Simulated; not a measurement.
```yaml
crystal:
  lattice:
    - [4.04208, 0.00000, 0.00000]
    - [0.00000, 6.64291, 0.00000]
    - [0.00000, 0.00000, 27.92102]
  atoms:
    - { symbol: Al, position: [0.00000, 0.99071, 0.00136] }
    - { symbol: As, position: [0.00000, 0.35964, 0.00205] }
    - { symbol: Al, position: [0.50000, 0.47575, 0.04406] }
    - { symbol: As, position: [0.50000, 0.85257, 0.04060] }
    - { symbol: Al, position: [0.50000, 0.98109, 0.12459] }
    - { symbol: As, position: [0.50000, 0.35511, 0.12776] }
    - { symbol: Al, position: [0.00000, 0.48047, 0.16909] }
    - { symbol: As, position: [0.00000, 0.85488, 0.16622] }
    - { symbol: Al, position: [0.00000, 0.98047, 0.24985] }
    - { symbol: As, position: [0.00000, 0.35488, 0.25272] }
    - { symbol: Al, position: [0.50000, 0.48109, 0.29435] }
    - { symbol: As, position: [0.50000, 0.85511, 0.29118] }
    - { symbol: Al, position: [0.50000, 0.97575, 0.37488] }
    - { symbol: As, position: [0.50000, 0.35257, 0.37834] }
    - { symbol: Al, position: [0.00000, 0.49071, 0.41758] }
    - { symbol: As, position: [0.00000, 0.85964, 0.41689] }
    - { symbol: Mg, position: [0.00000, 0.01114, 0.50234] }
    - { symbol: S, position: [0.00000, 0.39115, 0.49889] }
    - { symbol: Mg, position: [0.50000, 0.52361, 0.54079] }
    - { symbol: S, position: [0.50000, 0.89557, 0.54548] }
    - { symbol: Mg, position: [0.50000, 0.02128, 0.62798] }
    - { symbol: S, position: [0.50000, 0.39695, 0.62428] }
    - { symbol: Mg, position: [0.00000, 0.52149, 0.66627] }
    - { symbol: S, position: [0.00000, 0.89660, 0.66944] }
    - { symbol: Mg, position: [0.00000, 0.02149, 0.75267] }
    - { symbol: S, position: [0.00000, 0.39660, 0.74950] }
    - { symbol: Mg, position: [0.50000, 0.52128, 0.79096] }
    - { symbol: S, position: [0.50000, 0.89695, 0.79467] }
    - { symbol: Mg, position: [0.50000, 0.02361, 0.87815] }
    - { symbol: S, position: [0.50000, 0.39557, 0.87346] }
    - { symbol: Mg, position: [0.00000, 0.51114, 0.91660] }
    - { symbol: S, position: [0.00000, 0.89115, 0.92005] }
```

Methods: PBE (plane waves to 420 eV, PAW); HSE06 (plane waves to 420 eV, PAW). Geometries and values that name no level are of the first. Spin–orbit coupling is left out; PBE gaps are too small against experiment. Its k-point mesh 6×4×1, Fermi–Dirac width 0.01 eV. HSE06 ran on meshes of its own (4×3×1, 5×3×3); its edges and gaps are taken over the mesh and over extra points off it, mostly where PBE has its edges.

This cell holds two materials in layers. Name them, and give its gap and band alignment.

A (10-10) superlattice of 4 layers of AlAs and 4 of MgS (both in the wurtzite type), in-plane lattice that of AlAs; the cell holds Al8As8Mg8S8 (AlAs and MgS held in this type, which need not be the stable form). Offsets are the edge of MgS less that of AlAs.
| Quantity | Value |
|---|---|
| strain of bulk MgS held on this lattice, in plane and along the normal | -0.31 and +2.31 %, then -0.87 % |
| PBE gap of the superlattice over the mesh and listed points off it | 1.59 eV |
| HSE06 gap of the superlattice over the mesh and listed points off it | 2.37 eV |
| valence offset, MgS less AlAs (PBE) | -1.94 eV |
| valence offset, MgS less AlAs (HSE06 edges on the PBE line-up) | -2.25 eV |
